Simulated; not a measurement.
A structure of Ir-slab on TiC(111), Ti-ended-slab (a run towards one local minimum of the spacing) (with Ti of the lower layer towards Ir of the upper; layers strained to one cell) off equilibrium:

```xyz
37
Lattice="5.3048 0.0000 0.0000 -2.6524 4.5941 0.0000 0.0000 0.0000 34.6780" Properties=species:S:1:pos:R:3 pbc="T T T"
Ti     0.8841     1.5314     9.0000
Ti     0.8841     4.5941     9.0000
Ti    -1.7683     3.0627     9.0000
C     -0.8841     4.5941    10.2442
C      1.7683     3.0627    10.2442
C     -0.8841     1.5314    10.2442
Ti     0.0000     0.0000    11.4884
Ti     0.0000     3.0627    11.4884
Ti     2.6524     1.5314    11.4884
C      0.8841     1.5314    12.7326
C      0.8841     4.5941    12.7326
C     -1.7683     3.0627    12.7326
Ti    -0.8841     4.5941    13.9768
Ti     1.7683     3.0627    13.9768
Ti    -0.8841     1.5314    13.9768
C      0.0000     0.0000    15.2210
C      0.0000     3.0627    15.2210
C      2.6524     1.5314    15.2210
Ti     0.8841     1.5314    16.4652
Ti     0.8841     4.5941    16.4652
Ti    -1.7683     3.0627    16.4652
Ir     1.3262     0.7657    19.0273
Ir     0.0000     3.0627    19.0273
Ir     3.9786     0.7657    19.0273
Ir     2.6524     3.0627    19.0273
Ir    -1.3262     3.8284    21.2443
Ir     0.0000     1.5314    21.2443
Ir     1.3262     3.8284    21.2443
Ir     2.6524     1.5314    21.2443
Ir     0.0000     0.0000    23.4614
Ir    -1.3262     2.2971    23.4614
Ir     2.6524     0.0000    23.4614
Ir     1.3262     2.2971    23.4614
Ir     1.3262     0.7657    25.6784
Ir     0.0000     3.0627    25.6784
Ir     3.9786     0.7657    25.6784
Ir     2.6524     3.0627    25.6784
```

Method: PBE+D3(BJ) (plane waves to 420 eV, PAW). Spin–orbit coupling is left out; the runs are not spin-polarised. Its k-point mesh 7×7×1, Fermi–Dirac width 0.05 eV. A dipole correction is on.

**Question.** What forces act on the atoms (eV/Å, in the order given)?

**Answer.** 
| atom | Fx | Fy | Fz |
|---|---|---|---|
| Ti1 | 0.001 | -0.004 | 2.015 |
| Ti2 | 0.003 | 0.002 | 2.015 |
| Ti3 | -0.003 | 0.001 | 2.015 |
| C4 | 0.003 | -0.006 | -2.061 |
| C5 | -0.006 | 0.001 | -2.061 |
| C6 | 0.004 | 0.005 | -2.061 |
| Ti7 | 0.000 | 0.000 | 0.753 |
| Ti8 | 0.000 | 0.000 | 0.750 |
| Ti9 | 0.000 | 0.000 | 0.758 |
| C10 | 0.001 | -0.001 | 0.075 |
| C11 | 0.001 | 0.001 | 0.075 |
| C12 | -0.002 | 0.000 | 0.075 |
| Ti13 | 0.004 | -0.021 | -0.740 |
| Ti14 | -0.020 | 0.006 | -0.740 |
| Ti15 | 0.016 | 0.014 | -0.740 |
| C16 | 0.000 | 0.000 | 2.066 |
| C17 | 0.000 | 0.000 | 1.808 |
| C18 | 0.000 | 0.000 | 2.084 |
| Ti19 | -0.334 | 0.502 | -0.408 |
| Ti20 | -0.267 | -0.540 | -0.408 |
| Ti21 | 0.601 | 0.038 | -0.408 |
| Ir22 | 0.295 | -0.298 | -1.582 |
| Ir23 | 0.000 | 0.000 | -1.559 |
| Ir24 | 0.111 | 0.405 | -1.582 |
| Ir25 | -0.406 | -0.106 | -1.582 |
| Ir26 | -0.074 | -0.203 | 0.079 |
| Ir27 | 0.213 | 0.038 | 0.079 |
| Ir28 | -0.139 | 0.166 | 0.079 |
| Ir29 | 0.000 | 0.000 | -0.093 |
| Ir30 | 0.000 | 0.000 | 0.194 |
| Ir31 | 0.016 | 0.018 | 0.266 |
| Ir32 | 0.008 | -0.023 | 0.266 |
| Ir33 | -0.024 | 0.005 | 0.266 |
| Ir34 | 0.005 | -0.042 | 0.068 |
| Ir35 | 0.000 | 0.000 | 0.101 |
| Ir36 | 0.034 | 0.026 | 0.068 |
| Ir37 | -0.039 | 0.017 | 0.068 |
